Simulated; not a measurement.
# BiTeBr (P3m1, No. 156, 3 atoms in the cell; start mp-33723)

Method: HSE06 (plane waves, PAW).

Numerical settings: plane-wave cutoff 460 eV, 9×9×4 k mesh (along the axes of the cell as run), Fermi–Dirac smearing 0.01 eV, scalar-relativistic PAW data made under PBE.

Cell (relaxed with PBE-D3(BJ)):

Space group P3m1 (No. 156); a = 4.2749 Å, b = 4.2749 Å, c = 6.4860 Å, α = 90.00°, β = 90.00°, γ = 120.00°

| atom | site | symmetry | x | y | z |
|---|---|---|---|---|---|
| Bi | 1a | 3m. | 0.0000 | 0.0000 | 0.0069 |
| Te | 1b | 3m. | 0.3333 | 0.6667 | 0.2769 |
| Br | 1c | 3m. | 0.6667 | 0.3333 | 0.7161 |

- band gap = 1.62 eV
- Γ–Γ gap = 3.02 eV

Note: cell and atoms aren't relaxed at this level (largest force component 0.33 eV/Å, pressure 0.5 GPa).

Spin–orbit coupling is not included; with these elements it can move the gap by several tenths of an eV or more.

The computed numbers hold no vibrational or temperature effects.

The result took around 13 core-minutes (rough).

A start named mp-… is a Materials Project structure, which need not be a measured phase.

The program is a code for electronic structure.
